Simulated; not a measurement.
Checking a run of the unnamed code on CsCoCuS₂ (I-4m2, 5 atoms in the cell). The aim is a self-consistent single point with DFT, PBEsol, plane waves, PAW files made with PBE.

Cell that was meant: a = 7.5282 Å, b = 7.5282 Å, c = 7.5282 Å, α = 149.79°, β = 149.79°, γ = 43.25°.

Part of the input:

Unnamed-code input:
```yaml
    - { symbol: S, position: [0.66069000, 0.66069000, 0.00000000] }
    - { symbol: S, position: [0.33931000, 0.33931000, 0.00000000] }
basis:
  ecutwfc: 210.0
kpoints:
  mp_grid: { grid: [9, 9, 9] }
hamiltonian:
```

Log, with long lists cut:

```
   [... lines left out ...]
PAW frozen core: S, regenerated for the run's functional, and the local potential with it
Initial density: superposition of atomic densities (chi_scale 0.1, normalization cell, long waves kept (reshape's long-wave potential 0.07 eV rms))
Starting moments: Σ|m| = 3 μB on 1 of 5 sites
Initial wavefunctions: pseudopotential atomic-orbital guess
Eigensolver: davidson
Functional: x = pbesol(κ = 0.804, μ = 0.12345679012345678), c = pbesol(β = 0.046)
SCF iter   1: F=—  HF=-19030.213829 eV  |F-HF|=—  |Δ(HF+E_count)|=         —  Δρ=1.43e-1 (↑1.25e-1 ↓1.43e-1)  dr2=6.54e1  dr2_m=1.65e0  M=2.371 μB ∫|m|=2.588 μB  β_m=0.30  ethr=3.10e-3  ⟨swp⟩=6.5  Hψ=21971  notcnv=0
Mixer restart at iter 1: flushing history
all-band conjugate gradients solve this SCF's bands
preconditioner: auto → Kerker (q_TF=auto, 2.454 Å⁻¹)
   [... lines left out ...]
SCF iter  20: F=—  HF=-19024.700318 eV  |F-HF|=—  |Δ(HF+E_count)|=   5.74e-9  S|Δr|=    0.00e0  Δρ=1.12e-5 (↑3.47e-6 ↓1.12e-5)  dr2=3.32e-7  dr2_m=2.54e-8  M=2.583 μB ∫|m|=2.608 μB  β_m=0.90  ethr=1.01e-9  ⟨swp⟩=2.1  Hψ=7127  notcnv=0  defer=222
SCF iter  21: F=-19024.700318 eV  HF=-19024.700318 eV  |F-HF|=4.09e-8  |Δ(HF+E_count)|=   1.47e-8  S|Δr|=    0.00e0  Δρ=4.95e-6 (↑1.35e-6 ↓4.95e-6)  dr2=5.66e-8  dr2_m=4.75e-9  M=2.583 μB ∫|m|=2.608 μB  ethr=1.75e-10  ⟨swp⟩=9.5  Hψ=21761  notcnv=0
SCF 1 converged in 21 iterations: F = -19024.700318 eV  dr2 = 5.66e-8
Stability not checked (fill_not_monotonic)
Magnetization: 2.5834 μB (29.7917 up, 27.2083 down)
Absolute magnetization: 2.6083 μB (∫|ρ↑−ρ↓|, with the PAW one-centre terms)
Spin contamination: 0.0302 ħ² per cell (⟨S²⟩ above its minimum at these occupations)
Per-site moments (μB) at R_I (Å): [(0.019950153671879276, 1.4733057370979687), (1.7674927936873972, 0.9595998113956055), (0.12691566222711123, 0.9595998113956055), (0.1756470955216009, 0.9595998113956055), (0.17564709552160115, 0.9595998113956058)]
   [... lines left out ...]
Free energy (F): -19024.700318 eV
Fermi energy:    8.596819 eV
   [... lines left out ...]
  atom   5  S     -0.00000000     0.00000000    -0.46319253
--- Stress (GPa, compression-positive) ---
       -3.359951       0.000000      -0.000000
        0.000000      -3.359951       0.000000
       -0.000000       0.000000      -3.127243
  P = ⅓ Tr σ = -3.2824 GPa (-32.824 kbar)
  The stress holds the Pulay correction. Without it, at fixed plane waves, as pw.x and ABINIT print it: P = -116.4788 GPa
```

Q: Is this run sound? If not, what is wrong?

A: The run is not sound. The fault is a basis or grid far too coarse for these potentials. Far below the cutoff that the potentials were made for, the basis cannot represent the orbitals near the nuclei, and energies, forces and above all the stress go wrong. To fix it, restore the cutoff that the potentials need and check convergence. The run converged in 21 iterations without an error; against the sound input the free energy rises by 3.13 eV/atom, the pressure goes from -2.90 to -3.28 GPa, the largest force goes from 0.182 to 0.463 eV/Å and the size of the net moment goes from 0.57 to 0.52 μB/atom. At a fixed set of plane waves, without the program's Pulay estimate, the pressure is -116.48 GPa against -2.94 GPa.

An input that runs soundly differs in these lines (not the only fix; some lines may just follow from the change or write a value another way):
```diff
-  ecutwfc: 210.0
+  ecutwfc: 420.0
```

With that input, the run converged in 23 iterations: free energy E − TS (on the zero of these files) -19040.3305 eV; Fermi level (on the code's own zero) 9.02 eV; pressure -2.90 GPa; largest force (vector length) 0.182 eV/Å; size of the cell's spin moment 2.84 μB (DFT, PBEsol, plane waves, PAW files made with PBE).

On the sound input: the starting cell comes from a database of computed structures (which also holds hypothetical and non-ambient phases and stackings), without a prior relaxation at this level. Its lattice was rescaled by a random factor within 2.5 % of one. With one magnetic atom in the cell only a parallel order is possible. The unnamed code's pressure includes its estimate of the finite-basis (Pulay) stress.
